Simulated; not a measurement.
Here is the system:

```yaml
crystal:
  lattice:
    - [2.50902, 0.00000, 0.00000]
    - [-1.25451, 2.15949, 0.00000]
    - [0.00000, 0.00000, 4.03671]
  atoms:
    - { symbol: Co, position: [0.33258, 0.66515, 0.75000] }
    - { symbol: Co, position: [0.66742, 0.33485, 0.25000] }
```

Spin-polarised, with starting moments of sign Co+ Co+.

The values are results of PBE (PAW, without spin-orbit coupling), earlier PAW set, not measurements. k-mesh 26×26×14 (Γ-centred); smearing 0.1 eV (Fermi–Dirac).

**Question.** What band gap does the calculation give?

**Answer.** Zero.

**Question.** What is the computed pressure (mean of the normal stresses, compression positive)?

**Answer.** -1.3 GPa.

**Question.** Estimate the largest site moment.

**Answer.** 1.69 μB.

**Question.** What is the computed space group?

**Answer.** Cmcm (No. 63).

The magnetic state is the one reached from the starting moments; the real material's order can differ, and small cells can't hold many antiferromagnetic ones. The cells carry an imposed strain or load. No phonon test of stability was made. The cell was made from Co in the hcp (Mg type) structure (space group P6_3/mmc, No. 194; ferromagnetic) by this change: uniaxial strain ε_xx = +0.62 %.
